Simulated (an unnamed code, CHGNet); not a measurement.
**Pd (fcc), {110} plane, cut in the gap of 1.39 Å, slip along 1/2<110>**

One fault in a tilted periodic cell of 10 layers (13.950 Å high, held); atoms relax along the normal alone, which with the held height raises the peaks somewhat. Slip vector 2.790 Å long. Levels: PBE (unnamed code, plane waves, PAW) and the machine-learned potential CHGNet 0.3.0.

Scalar-relativistic, no spin-orbit coupling. By symmetry the curve should be the same on both sides of 0.5; the PBE differences between mirror points are numerical error of the tilted cells.

```csv
fraction of slip,CHGNet γ (mJ/m²),PBE γ (mJ/m²)
0.000,0,0
0.083,30,(withheld)
0.167,103,207
0.250,192,379
0.333,277,521
0.417,337,(withheld)
0.500,361,640
0.667,277,525
0.750,192,387
0.833,103,217
```

Question: Fill in the missing entries.

Answer: 
- 0.083, PBE γ (mJ/m²): 59
- 0.417, PBE γ (mJ/m²): 609

At the PBE peak CHGNet gives 56 % of the PBE energy.
